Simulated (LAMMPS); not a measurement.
One boundary with several potentials: a symmetric tilt boundary about [1-10] in CdTe (zinc blende), boundary plane (111) of one grain on (-1-11) of the other, Σ3.

Potentials compared:
- CdTe.sw: classical force field (static), pair style sw, file CdTe.sw (LAMMPS); Wang, Stroud and Markworth, Phys Rev B, 40, 3129 (1989).
- CdTeZnSeHgS0.sw: classical force field (static), pair style sw, file CdTeZnSeHgS0.sw (LAMMPS); Zhou, Ward, Martin, van Swol, Cruz-Campa, and D. Zubia, Phys. Rev. B, 88, 085309 (2013).
- bond-order CdTe.bop.table: classical force field (static), pair style bop, file CdTe.bop.table (LAMMPS); Ward, Zhou, Wong, Doty, and Zimmerman, Phys Rev B, 85, 115206 (2012)

| potential | energy | excess volume | lattice constant |
|---|---|---|---|
| bond-order CdTe.bop.table | 0.000 J/m² | – | 6.829 Å |
| CdTe.sw | 0.000 J/m² | 0.00 Å | 6.506 Å |
| CdTeZnSeHgS0.sw | 0.000 J/m² | 0.00 Å | 6.478 Å |

This is the coherent twin, where every atom keeps its four neighbours. The zero energies show a limit of these short-ranged potentials, which don't tell the twin's stacking from the bulk's; they don't mean that a real twin boundary costs nothing.

Caution: in zinc blende a boundary also has a polarity, which the axes of the two grains fix.
